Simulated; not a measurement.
Convergence series on Na (P6_3/mmc, 4 atoms in the cell)

Na has the hexagonal space group P6₃/mmc (No. 194), Pearson symbol hP4. Conventional cell: a = 3.7873 Å, b = 3.7873 Å, c = 12.1858 Å, α = 90.00°, β = 90.00°, γ = 120.00°. Na1 on 2a is coordinated by 12 Na at 3.750–3.787 Å (cuboctahedral). Na2 on 2c is coordinated by 12 Na at 3.750–3.787 Å (anticuboctahedral). (Neighbours: up to the widest gap in distance over summed covalent radii, below 1.35, at either atom.)

Method of the run: RPBE, default PAW files made with PBE (plane waves).

The starting cell was generated: these elements placed on a structure prototype, without a prior relaxation; it need not be a known phase or ordering of this composition. The program's pressure includes its estimate of the finite-basis (Pulay) stress.

Held fixed: kpoints.mp_grid.grid = 8 8 3; hamiltonian.xc = rpbe; hamiltonian.pseudopotentials = {kind: paw} (the program's default PAW files); scf.occupations.method = methfessel_paxton; scf.occupations.width = 0.272 eV.

ΔF is the free energy per atom less that of the last row (840 eV).

The first pressure column holds the program's estimate of the finite-basis (Pulay) stress, which hides part of the cutoff error; the other is without it.

```json
[
 {"basis.ecutwfc": "170 eV", "ΔF (meV/atom)": "8851.3", "pressure (GPa)": "-0.24", "pressure at a fixed set of plane waves (GPa)": "-155.80", "plane waves": "739", "iterations": "9"},
 {"basis.ecutwfc": "210 eV", "ΔF (meV/atom)": "2011.1", "pressure (GPa)": "-0.21", "pressure at a fixed set of plane waves (GPa)": "-45.18", "plane waves": "1067", "iterations": "6"},
 {"basis.ecutwfc": "250 eV", "ΔF (meV/atom)": "419.8", "pressure (GPa)": "0.15", "pressure at a fixed set of plane waves (GPa)": "-11.88", "plane waves": "1375", "iterations": "6"},
 {"basis.ecutwfc": "295 eV", "ΔF (meV/atom)": "58.4", "pressure (GPa)": "0.30", "pressure at a fixed set of plane waves (GPa)": "-2.00", "plane waves": "1739", "iterations": "8"},
 {"basis.ecutwfc": "335 eV", "ΔF (meV/atom)": "7.7", "pressure (GPa)": "0.33", "pressure at a fixed set of plane waves (GPa)": "-0.06", "plane waves": "2137", "iterations": "6"},
 {"basis.ecutwfc": "380 eV", "ΔF (meV/atom)": "1.34", "pressure (GPa)": "0.33", "pressure at a fixed set of plane waves (GPa)": "0.31", "plane waves": "2499", "iterations": "6"},
 {"basis.ecutwfc": "420 eV", "ΔF (meV/atom)": "1.21", "pressure (GPa)": "0.33", "pressure at a fixed set of plane waves (GPa)": "0.32", "plane waves": "2981", "iterations": "6"},
 {"basis.ecutwfc": "485 eV", "ΔF (meV/atom)": "0.67", "pressure (GPa)": "0.33", "pressure at a fixed set of plane waves (GPa)": "0.32", "plane waves": "3655", "iterations": "6"},
 {"basis.ecutwfc": "545 eV", "ΔF (meV/atom)": "0.27", "pressure (GPa)": "0.33", "pressure at a fixed set of plane waves (GPa)": "0.33", "plane waves": "4337", "iterations": "6"},
 {"basis.ecutwfc": "630 eV", "ΔF (meV/atom)": "0.17", "pressure (GPa)": "0.33", "pressure at a fixed set of plane waves (GPa)": "0.33", "plane waves": "5467", "iterations": "6"},
 {"basis.ecutwfc": "735 eV", "ΔF (meV/atom)": "0.08", "pressure (GPa)": "0.33", "pressure at a fixed set of plane waves (GPa)": "0.33", "plane waves": "6899", "iterations": "6"},
 {"basis.ecutwfc": "840 eV", "ΔF (meV/atom)": "0.00", "pressure (GPa)": "0.33", "pressure at a fixed set of plane waves (GPa)": "0.33", "plane waves": "8367", "iterations": "6"}
]
```

Energy within 0.5 meV/atom of the last row: from basis.ecutwfc = 545 eV on; the one before it is off by 0.67 meV/atom.

Pressure within 0.1 GPa of the last row: from basis.ecutwfc = 295 eV on; the one before it is off by 0.18 GPa. The value it settles on is 0.33 GPa at this level of theory and with the other settings as held.

Keys are those of the program.
